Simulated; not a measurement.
The reference is TiFe in the CsCl type structure (space group Pm-3m, No. 221; a = 2.916 Å; not spin-polarised; relaxed with 0.1 eV smearing). Axes: x, y, z lie along the cube axes.

Method: PBEsol (PAW, no spin-orbit coupling).

Before the change:

```
Property                         Value
-----------------------------  -------
Shortest interatomic distance  2.526 Å
Band gap                          zero
```

It is then changed as follows: uniaxial stress, 0.5 GPa compression along z; all other stress components relax to zero.

Question: What does the calculation give for the strain response after the change?

Answer: The strain response (xx, yy, zz) amounts to (+0.03, +0.03, −0.14) %.

Question: How does this affect the energy relative to the base?

Answer: The energy is nearly the same.

Question: What does the calculation give for the shortest interatomic distance after the change?

Answer: The shortest interatomic distance hardly moves (2.526 Å against 2.525 Å).

Question: What happens to the band gap?

Answer: The band gap remains zero.

Beyond what the load breaks, stability against distortions was not tested. Seeded moments were not kept for the base. All final runs are without spin polarisation.
